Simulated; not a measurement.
Start from CaC2 (space group C2/m, No. 12; a = 7.068 Å, b = 3.777 Å, c = 7.347 Å, α = 90.00°, β = 106.88°, γ = 90.00°; a cell from a computed database, its experimental status unchecked).

The change: every lattice vector is stretched by 2.83 %, atoms relaxed at fixed cell.

Levels (PAW): PBEsol (420 eV, spin-orbit coupling left out); r2SCAN (500 eV, spin-orbit coupling left out); HSE06 (420 eV, no spin-orbit coupling).

At the geometry relaxed with PBEsol, these levels gave the following band gaps, in shuffled order: (a) 3.66 eV, (b) 2.77 eV, (c) 2.30 eV.

**Question.** Match each gap to its level.

**Answer.** (a) HSE06; (b) r2SCAN; (c) PBEsol.

Single points use the geometry relaxed with PBEsol. HSE06 gaps are upper bounds (no full band path). The cells carry an imposed strain or load. No phonon test of stability was made.
